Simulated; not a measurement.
```
CELL_PARAMETERS angstrom
      4.23930     0.00000     0.00000
      0.00000     5.99490     0.00000
      0.00000     0.00000    38.06606
ATOMIC_POSITIONS crystal
  Ga 0.00000 0.00383 0.00000
  As 0.50000 0.22179 0.00000
  Mg 0.50000 0.48879 0.05400
  Se 0.00000 0.74802 0.05334
  Mg 0.00000 0.00239 0.10959
  Se 0.50000 0.25161 0.11109
  Mg 0.50000 0.50239 0.16636
  Se 0.00000 0.75239 0.16545
  Mg 0.00000 0.00170 0.22136
  Se 0.50000 0.25157 0.22185
  Mg 0.50000 0.50180 0.27742
  Se 0.00000 0.75187 0.27713
  Mg 0.00000 0.00147 0.33289
  Se 0.50000 0.25142 0.33303
  Mg 0.50000 0.50144 0.38868
  Se 0.00000 0.75145 0.38860
  Mg 0.00000 0.00130 0.44431
  Se 0.50000 0.25127 0.44433
  Mg 0.50000 0.50131 0.50000
  Se 0.00000 0.75131 0.50000
  Mg 0.00000 0.00130 0.55569
  Se 0.50000 0.25127 0.55567
  Mg 0.50000 0.50144 0.61132
  Se 0.00000 0.75145 0.61140
  Mg 0.00000 0.00147 0.66711
  Se 0.50000 0.25142 0.66697
  Mg 0.50000 0.50180 0.72258
  Se 0.00000 0.75187 0.72287
  Mg 0.00000 0.00170 0.77864
  Se 0.50000 0.25157 0.77815
  Mg 0.50000 0.50239 0.83364
  Se 0.00000 0.75239 0.83455
  Mg 0.00000 0.00239 0.89041
  Se 0.50000 0.25161 0.88891
  Mg 0.50000 0.48879 0.94600
  Se 0.00000 0.74802 0.94666
```

All values below come from PBE (plane waves to 420 eV, PAW). No spin–orbit coupling; PBE gaps are too small against experiment. Its k-point mesh 7×5×1, Fermi–Dirac width 0.01 eV.

**Question.** This cell holds two materials in layers. Name them, and give its gap.

**Answer.** A (110) superlattice of 1 layers of GaAs and 17 of MgSe (both in the zinc blende type), in-plane lattice that of MgSe; the cell holds Ga1As1Mg17Se17 (MgSe held in this type, which need not be the stable form).
* **strain of bulk GaAs held on this lattice, in plane and along the normal**: +4.34 %, then -1.73 %
* **PBE gap of the superlattice over the mesh and listed points off it**: 1.77 eV
